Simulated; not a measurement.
Defect: H vacancy in CsCaH3 (Pm-3m), charge state +1. The step: one H atom jumps into the vacancy from a nearby H site; the atom moves 3.04 Å along (-0.46, 0.46, 0.00) of the unit cell; the moving atom starts with neighbours Ca at 2.28, Ca at 2.37 Å and ends with Ca at 2.28, Ca at 2.37 Å. DFT values are from the program (plane-wave PAW, 420 eV unless said) in a cell of 40 host sites, spin-restricted, static, with no finite-size correction. The charge state is imposed; whether it is stable for some Fermi level was not computed. Forms of the defect that were not tried may lie lower. For the PBE band: the program found a first-order saddle point.

```
Level                                                                           Forward barrier (eV)  Cost of the band or of the saddle's single point
------------------------------------------------------------------------------  --------------------  ------------------------------------------------
CHGNet universal potential (has no charge state), its own band                                  0.33                                                 -
PBE, a 2×2×2 k-point mesh shifted by half a step, band relaxed                                  0.41                    around 30 core-minutes (rough)
r2SCAN at 500 eV, a 2×2×2 k-point mesh shifted by half a step, same geometries                   [?]                     very roughly 2.2 core-minutes
```

Q: Complete the blanks.

A: 
- r2SCAN at 500 eV, a 2×2×2 k-point mesh shifted by half a step, same geometries, Forward barrier (eV): 0.44

The program is an electronic-structure code.
